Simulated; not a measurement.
**Ni on the 1x1 (100) surface of monoclinic ZrO2 (cut with top plane 2 O), one in a 1x1 cell, started at the site 'bridge O-O (span 5.4 Å)'**

Host crystal: monoclinic ZrO2, with a band gap (PBE, scalar-relativistic without spin-orbit coupling).

Calculation: PBE (plane waves to 420 eV, PAW).

Slab: 25 atoms, 9.4 Å thick at the start under the adsorbate (thin: gaps and levels are the slab's own); k 4x4x1, smearing 0.01 eV, dipole-corrected; 12 atoms held, the rest relaxed; no symmetry held; spin-polarised, no spin-orbit, no U, no dispersion correction. The starting moment vanished. At the end it is bonded to O + 4 Zr. In PBE it is, or lies within 0.03 eV of, the lowest of the starts that converged.

```yaml
adsorption energy against an atom of fcc Ni, ferromagnetic: 267 kJ/mol
gap_of_the_slab_on_its_k_mesh: 0.71 eV
highest_filled_level_below_the_top_vacuum_level: 4.63 eV
change_of_the_step_from_the_bottom_to_the_top_vacuum_level_against_the_clean_slab: -0.87 eV
energy_released_by_relaxation: 1.30 eV
height of the binding atom over the mean of the host atoms within 0.3 Å of the top one: 0.675 Å
magnetic_moment_of_the_cell: 0.00 μB
nearest_host_atoms_of_the_binding_atom: O at 1.81 Å, Zr at 2.85 Å, O at 2.96 Å
largest_move_of_a_host_atom: 0.36 Å
caution: the clean host was not checked against rearrangement in a larger or rattled cell
note: in the relaxation the adsorbate left its starting site by 0.7 Å
cost: about 70 core-minutes (a rough figure)
```

A negative adsorption energy means that the adsorbate is more stable on the surface than in its reference.
